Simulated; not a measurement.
Cubic perovskite CsHgCl3 was calculated with rVV10 (PAW).

Settings: plane-wave cutoff 500 eV, scalar-relativistic PAW data made under PBE.

Computed at the level's own relaxed cell.

### Question
Predict the volume per atom and lattice constant a.

### Answer

- volume per atom: 30.66 Å³/atom
- lattice constant a: 5.352 Å

Measured, for comparison: equilibrium volume per atom 31.67 Å³/atom (temperature not stated, no zero-point or thermal correction; as tabulated in Moreira and Dias (2007), arXiv:cond-mat/0703451). Computed (rounded) less measured: equilibrium volume per atom -3.2 %.

Note: the relaxation could not lower the start's symmetry, so the cell can be a saddle point above a distorted one.

Spin–orbit coupling is not included; it can shift volumes and moduli of such heavy elements.

It cost around 21 core-seconds (rough) of CPU time.

The program is a first-principles code.
